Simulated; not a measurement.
Related cells compared by their band gap.

Cell A: BP (zinc blende, F-43m), 2 atoms in the cell, k-point mesh 14×14×14 on the run's own vectors.
```
BP
1.0
    0.00000     2.26826     2.26826
    2.26826     0.00000     2.26826
    2.26826     2.26826     0.00000
B P
1 1
Direct
  0.00000   0.00000   0.00000
  0.75000   0.75000   0.75000
```

Cell B: BP (wurtzite, P6₃mc), 4 atoms in the cell; this is a cell from a database of computed structures that this text hasn't matched to a measured one, k-point mesh 12×12×6 on the run's own vectors.
```
BP
1.0
    3.19081     0.00000     0.00000
   -1.59540     2.76332     0.00000
    0.00000     0.00000     5.29565
B P
2 2
Direct
  0.66667   0.33333   0.50043
  0.33333   0.66667   0.00043
  0.66667   0.33333   0.87457
  0.33333   0.66667   0.37457
```

Cell C: BP (rock salt, Fm-3m), 2 atoms in the cell; this is a structure built by hand that this text hasn't matched to a measured one, k-point mesh 14×14×14 on the run's own vectors.
```
BP
1.0
    0.00000     2.16003     2.16003
    2.16003     0.00000     2.16003
    2.16003     2.16003     0.00000
B P
1 1
Direct
  0.00000   0.00000   0.00000
  0.50000   0.50000   0.50000
```

All numbers come from an electronic-structure code, plane waves with PAW, the program's default PAW set, cutoff 420 eV, 500 eV for r2SCAN. The structures are at rest with r2SCAN; other levels are single points on them. HSE06 runs on coarser k-point meshes, its gaps mended by the r2SCAN difference between the two meshes. Some cells are metallic or hold partly filled levels, where a hybrid on a coarse mesh is less sure. Neutral cells; Fermi-Dirac smearing of at most 0.05 eV in the solids, energies taken to zero width. The lattices are those relaxed with r2SCAN, so at other levels the solids can be strained, which adds to the spread. A dispersion term ran beside these levels; it doesn't touch the electrons. Gaps are highest filled to lowest empty Kohn-Sham level on the run's k-point mesh, states of defects and surfaces included; edges off the mesh make the true gap smaller, and under 0.08 eV counts as none.

Q: Give the band gap (eV) at the level HSE06, cell by cell.

A: 
```json
[
 {"system": "A", "HSE06": "1.97"},
 {"system": "B", "HSE06": "1.73"},
 {"system": "C", "HSE06": "none"}
]
```

With HSE06 the value is lowest for C and highest for A.

Q: And at the other levels?

A: 
```
system           r2SCAN
------  ---------------
A       1.41 (indirect)
B       1.19 (indirect)
C                  none
```

With r2SCAN the value is lowest for C and highest for A.
